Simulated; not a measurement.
Unnamed-code run on Fe3Ge (I4mm, 4 atoms in the cell): self-consistent single point.

Method of the run: PBEsol, default PAW files made with PBE (plane waves; the unnamed code).

```
CELL_PARAMETERS angstrom
      0.00000     2.86696     2.86696
      2.86696     0.00000     2.86696
      2.86696     2.86696     0.00000
ATOMIC_POSITIONS crystal
  Fe 0.50872 0.50872 0.49128
  Fe 0.25000 0.25000 0.25000
  Fe 0.75000 0.75000 0.75000
  Ge 0.00000 0.00000 0.00000
```
Moments meant for the start (each program seeds them in its own way; μB, in the order of the atoms Fe Fe Fe Ge): 4.0 4.0 4.0 0.0.

Reference input (self-consistent single point, DFT, PBEsol, plane waves, default PAW files made with PBE): basis.ecutwfc = 30.9 Ry; kpoints.mp_grid.grid = 8 8 8; hamiltonian.xc = pbesol; hamiltonian.pseudopotentials = {kind: paw} (the program's default PAW files); magnetization.spin_polarized = true; scf.occupations.method = gaussian; scf.occupations.width = 0.0073 Ry. This run's input differs from it in these lines:

Unnamed-code input:
```diff
@@ -13,3 +13,3 @@
 kpoints:
-  mp_grid: { grid: [8, 8, 8] }
+  mp_grid: { grid: [13, 13, 13] }
 hamiltonian:
@@ -20,3 +20,3 @@
 scf:
-  occupations: { method: gaussian, width: 0.0073 Ry }
+  occupations: { method: gaussian, width: 0.0015 Ry }
 output:
```

Output, abridged:

```
SCF iter   1: F=—  HF=-17600.423902 eV  |F-HF|=—  |Δ(HF+E_count)|=         —  Δρ=1.91e-1 (↑1.91e-1 ↓1.09e-1)  dr2=3.07e0  dr2_m=9.37e0  M=6.562 μB ∫|m|=6.823 μB  β_m=0.30  ethr=3.10e-3  ⟨swp⟩=5.9  Hψ=61704  notcnv=0
Mixer restart at iter 1: flushing history
all-band conjugate gradients solve this SCF's bands
preconditioner: auto → Kerker (q_TF=auto, 2.856 Å⁻¹)
spin=Collinear: Kerker preconditioning applied to the charge; magnetization (m = ρ↑ − ρ↓) channel mixes plain (no charge-response kernel on spin).
   [... lines left out ...]
SCF iter  14: F=—  HF=-17600.580159 eV  |F-HF|=—  |Δ(HF+E_count)|=   2.03e-8  Δρ=1.08e-5 (↑5.85e-6 ↓1.08e-5)  dr2=1.32e-7  dr2_m=2.95e-9  M=5.494 μB ∫|m|=5.891 μB  β_m=0.98  ethr=5.29e-11  ⟨swp⟩=1.9  Hψ=19704  notcnv=0  defer=1941
SCF iter  15: F=-17600.580159 eV  HF=-17600.580159 eV  |F-HF|=1.44e-9  |Δ(HF+E_count)|=   8.40e-9  Δρ=8.11e-7 (↑7.25e-7 ↓8.11e-7)  dr2=1.38e-9  dr2_m=1.46e-11  M=5.494 μB ∫|m|=5.891 μB  ethr=5.29e-11  ⟨swp⟩=6.9  Hψ=71972  notcnv=0
SCF 1 converged in 15 iterations: F = -17600.580159 eV  dr2 = 1.38e-9
Magnetization: 5.4943 μB (33.7471 up, 28.2529 down)
Absolute magnetization: 5.8914 μB (∫|ρ↑−ρ↓|, with the PAW one-centre terms)
Spin contamination: 0.0851 ħ² per cell (⟨S²⟩ above its minimum at these occupations)
Per-site moments (μB) at R_I (Å): [(2.5564798962761865, 1.0124113922338238), (1.5354771463948818, 1.012411392233824), (1.5354771463948809, 1.0124113922338238), (-0.051502943140554466, 1.0241791145779986)]
Free energy (F): -17600.580159 eV
Internal energy: -17600.579463 eV  (E = F + TS)
E sigma→0 (E₀):  -17600.579811 eV
Entropy (-TS):   -0.000696 eV (-0.174 meV/atom)
Fermi energy:    18.239967 eV
--- Forces (eV/Å), atoms counted from 1 ---
  atom   1  Fe    -0.00000000     0.00000000    -0.33555601
   [... lines left out ...]
  atom   4  Ge    -0.00000000    -0.00000000     0.06202476
--- Stress (GPa, compression-positive) ---
       -9.927428       0.000000      -0.000000
        0.000000      -9.927428       0.000000
       -0.000000       0.000000      -9.927438
  P = ⅓ Tr σ = -9.9274 GPa (-99.274 kbar)
  The stress holds the Pulay correction. Without it, at fixed plane waves, as pw.x and ABINIT print it: P = -10.0115 GPa
```

The run converged in 15 iterations. Against the reference run the free energy is nearly the same (within 1 meV/atom), the pressure goes from -10.16 to -9.93 GPa, the largest force hardly changes (0.332 to 0.336 eV/Å) and the size of the net moment hardly changes (1.35 to 1.37 μB/atom).

The starting cell comes from a database of computed structures (which also holds hypothetical and non-ambient phases and stackings), without a prior relaxation at this level. Its lattice was rescaled by up to half a per cent. One atom was moved a little off its site on purpose. The magnetic order is the one reached from the typed start; others were not searched systematically. With a pressure of about -10 GPa the cell is away from its equilibrium volume at this level. The unnamed code's pressure includes its estimate of the finite-basis (Pulay) stress.

Cost on one core of a shared machine: roughly 2 min.
